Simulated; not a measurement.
The structure below was relaxed with Kohn–Sham DFT with the PBEsol functional, run with PAW and 420 eV plane waves, no spin-orbit coupling.

```xyz
1
Lattice="0.0000 1.7026 1.7026 1.7026 0.0000 1.7026 1.7026 1.7026 0.0000" Properties=species:S:1:pos:R:3 pbc="T T T"
Fe     0.0000     0.0000     0.0000
```

Find the space group and the Wyckoff positions.

Space group Fm-3m (No. 225); a = 3.405 Å, b = 3.405 Å, c = 3.405 Å, α = 90.00°, β = 90.00°, γ = 90.00°

```tsv
atom	site	symmetry	x	y	z
Fe	4a	m-3m	0.0000	0.0000	0.0000
```

Describe the coordination.

The crystal has 4 atoms in its conventional cell. Lattice parameters: a = 3.405 Å, b = 3.405 Å, c = 3.405 Å, α = 90.00°, β = 90.00°, γ = 90.00°. Fe sees 12 Fe at 2.408 Å (cuboctahedral). (Neighbours: up to the widest gap in distance over summed covalent radii, below 1.35, at either atom.)

Stability against distortions was not tested. Starting moments died away, wholly or in part, for Ni → Fe; another magnetic solution may exist. The final runs are not spin-polarised. The cell was made from Ni by this change: Ni → Fe. This is not the structure that Fe has at room temperature and ambient pressure.
